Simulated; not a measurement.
Base system: BaZrO3 in the cubic perovskite structure (space group Pm-3m, No. 221; a = 4.227 Å). Axes: x, y, z lie along the cube axes.

The values are results of PBE, scalar-relativistic without spin-orbit coupling, not measurements.

For the base:

| Property | Value |
|---|---|
| Smallest direct gap | 3.40 eV |
| Pressure | 0.01 GPa |

One thing is altered: compressive biaxial strain of 1.20 % in the plane normal to [001], as in epitaxy on a mismatched substrate; the out-of-plane cell vector and the atoms relax.

What does the calculation give for the energy relative to the base, smallest direct gap, out-of-plane strain and pressure after the change?

The energy increases by 4.6 meV/atom; the smallest direct gap decreases by 0.016 eV to 3.39 eV; the out-of-plane strain comes out as +0.68 %; the pressure (mean of the normal stresses, compression positive) goes up by 2.79 GPa, from 0.01 GPa to 2.80 GPa.

Stability against distortions was not tested.
